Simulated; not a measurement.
Si_C+C_Si (4H silicon carbide host)

Calculation: PBE, PAW (plane waves to 420 eV). Cell: 96 sites, 3×2×1; final energies on a 2×2×2 shifted mesh. Sites at the start: the C(h) site; Si(k) 1.89 Å away. Charged cells carry a point-charge image correction with potential alignment at far atoms. Dielectric constants: PBE linear response of the host. Host gap at this level: 2.23 eV. These values are not converged in cell size to better than tenths of an eV. PBE underestimates the host's gap, which shifts levels and can delocalise carriers. Spin–orbit coupling is left out. Each state is the lowest found from its start.

Formation energies E_f are given with the Fermi level at the valence-band maximum. No atoms are exchanged, so E_f doesn't depend on chemical potentials.

```tsv
charge	moment (μB)	largest move off a lattice site (Å)	image correction with alignment (eV)	E_f, C-rich (eV)	E_f, Si-rich (eV)
+1	1.0	0.31	0.15	5.28	5.28
0	not spin-polarised	0.30	0.00	5.38	5.38
−1*	fractional	0.30	–	–	–
```

* At this level the carrier isn't localised at the defect: at charge −1 electrons occupy the conduction band. Such a state is shallow or no state of the defect, and this cell gives it no level.

Transition levels above the valence-band maximum: ε(+1/0) = 0.10 eV. On the lower envelope of the bound states, inside the gap: (+1/0) at 0.10 eV.

Flagged in the runs: a host whose relaxation on this sampling wasn't shown to rest.

All states together cost very roughly 60 core-minutes.
